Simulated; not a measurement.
Step 2 of a relaxation of a melt-quenched model of amorphous silicon oxynitride (Si27O24N20). It is a model cell: composition and starting density were chosen by hand, and all elements were melted together.

```
CELL_PARAMETERS angstrom
      9.55099     0.00000     0.00000
      0.00000     9.55099     0.00000
      0.00000     0.00000     9.55099
ATOMIC_POSITIONS crystal
  Si 0.79813 0.34877 0.02215
  Si 0.73229 0.04911 0.53753
  Si 0.21486 0.23954 0.93182
  Si 0.46912 0.48508 0.28626
  Si 0.82290 0.07718 0.82162
  Si 0.53495 0.07008 0.76149
  Si 0.06798 0.13902 0.22593
  Si 0.34369 0.97766 0.96275
  Si 0.18582 0.37389 0.17251
  Si 0.25700 0.31585 0.45608
  Si 0.12226 0.36733 0.73903
  Si 0.01487 0.52207 0.56015
  Si 0.26057 0.89036 0.34039
  Si 0.83683 0.86226 0.31034
  Si 0.79937 0.50178 0.31009
  Si 0.90524 0.81144 0.64413
  Si 0.32743 0.56997 0.84583
  Si 0.06500 0.86905 0.89579
  Si 0.56793 0.38111 0.80945
  Si 0.76403 0.17494 0.25455
  Si 0.83722 0.54199 0.80279
  Si 0.54358 0.97272 0.20408
  Si 0.40578 0.01696 0.51602
  Si 0.20645 0.75649 0.62659
  Si 0.36103 0.72684 0.11676
  Si 0.48566 0.25133 0.08158
  Si 0.96155 0.61742 0.09654
  O  0.47529 0.63626 0.20839
  O  0.85140 0.20967 0.93366
  O  0.12378 0.19800 0.78755
  O  0.88863 0.47688 0.45328
  O  0.80582 0.69458 0.72767
  O  0.67377 0.88096 0.25770
  O  0.61530 0.34448 0.99149
  O  0.71986 0.43020 0.75297
  O  0.09866 0.52269 0.15009
  O  0.99841 0.75692 0.00614
  O  0.40584 0.96183 0.80454
  O  0.30327 0.62701 0.67961
  O  0.24682 0.75106 0.25023
  O  0.16034 0.00487 0.27505
  O  0.63202 0.48071 0.34144
  O  0.32906 0.16895 0.51068
  O  0.42512 0.97744 0.33852
  O  0.16787 0.83437 0.76850
  O  0.49369 0.53021 0.83812
  O  0.81050 0.13845 0.66168
  O  0.66658 0.02022 0.86458
  O  0.71705 0.16942 0.41780
  O  0.17088 0.97093 0.98499
  O  0.37866 0.43662 0.42325
  N  0.38274 0.37646 0.16320
  N  0.36537 0.15546 0.99261
  N  0.83059 0.89656 0.49571
  N  0.56492 0.00412 0.59139
  N  0.86338 0.66982 0.24516
  N  0.98187 0.47660 0.73168
  N  0.60010 0.13987 0.17019
  N  0.14279 0.28123 0.32233
  N  0.15254 0.40152 0.56792
  N  0.43974 0.89127 0.08727
  N  0.93045 0.93350 0.79154
  N  0.81778 0.34294 0.20196
  N  0.90056 0.05171 0.23859
  N  0.29244 0.68494 0.96851
  N  0.85351 0.51744 0.98369
  N  0.23988 0.41047 0.86787
  N  0.04170 0.70626 0.56302
  N  0.28158 0.88045 0.51766
  N  0.50461 0.23813 0.74957
  N  0.10796 0.24080 0.07547
```

All values below come from PBE, scalar-relativistic without spin-orbit coupling (plane waves to 420 eV, PAW). Sampling: the zone centre alone; Fermi-Dirac width 0.02 eV; no spin polarisation.

Problem. Predict the force on each atom.

Solution. 
```tsv
atom	Fx	Fy	Fz
Si1	-0.04	0.24	-0.06
Si2	-0.24	0.62	0.10
Si3	0.08	0.11	-0.14
Si4	-0.08	-0.04	-0.12
Si5	0.03	0.18	0.00
Si6	0.33	0.03	0.28
Si7	0.20	0.28	0.02
Si8	0.17	0.02	0.19
Si9	0.09	0.04	0.02
Si10	0.03	-0.12	0.00
Si11	-0.16	-0.12	0.02
Si12	0.01	-0.16	0.11
Si13	0.00	-0.11	-0.06
Si14	-0.28	-0.04	-0.04
Si15	-0.16	-0.24	0.34
Si16	-0.05	-0.18	-0.05
Si17	0.23	0.00	0.02
Si18	0.19	-0.03	-0.18
Si19	0.18	0.37	-0.04
Si20	-0.18	0.15	0.01
Si21	-0.19	0.08	0.00
Si22	-0.30	0.23	-0.51
Si23	0.05	-0.04	0.09
Si24	0.12	-0.02	0.16
Si25	0.34	-0.10	-0.12
Si26	-0.14	0.02	0.06
Si27	0.25	0.13	-0.15
O28	-0.01	0.03	0.22
O29	0.07	-0.15	-0.01
O30	-0.02	0.05	-0.09
O31	-0.04	0.09	-0.10
O32	0.14	-0.07	-0.11
O33	0.45	-0.11	0.34
O34	0.21	-0.04	0.20
O35	0.01	-0.07	0.06
O36	-0.01	-0.15	0.11
O37	-0.03	-0.03	0.08
O38	-0.15	0.01	-0.21
O39	-0.19	0.01	0.09
O40	-0.06	0.06	0.06
O41	-0.05	-0.05	0.10
O42	0.15	0.05	0.03
O43	-0.04	-0.03	0.07
O44	0.10	0.00	0.11
O45	-0.15	-0.05	0.10
O46	-0.07	-0.24	-0.13
O47	-0.12	-0.25	-0.07
O48	-0.06	0.00	-0.07
O49	0.10	-0.25	-0.04
O50	-0.09	0.14	-0.03
O51	-0.16	0.13	-0.11
N52	-0.14	0.02	-0.01
N53	0.03	-0.05	0.01
N54	0.13	-0.13	-0.16
N55	-0.08	-0.03	-0.03
N56	0.15	0.55	-0.09
N57	0.03	0.27	-0.10
N58	0.04	-0.18	0.09
N59	0.17	-0.01	-0.11
N60	-0.05	0.08	0.00
N61	-0.05	-0.07	0.13
N62	0.01	0.08	0.25
N63	0.02	-0.24	-0.07
N64	-0.04	-0.30	-0.07
N65	-0.20	0.05	-0.07
N66	-0.04	-0.22	-0.01
N67	-0.14	-0.16	0.14
N68	0.09	-0.04	-0.04
N69	0.01	0.00	-0.10
N70	-0.34	0.08	-0.27
N71	-0.08	-0.03	-0.06
```
(forces in eV/Å)
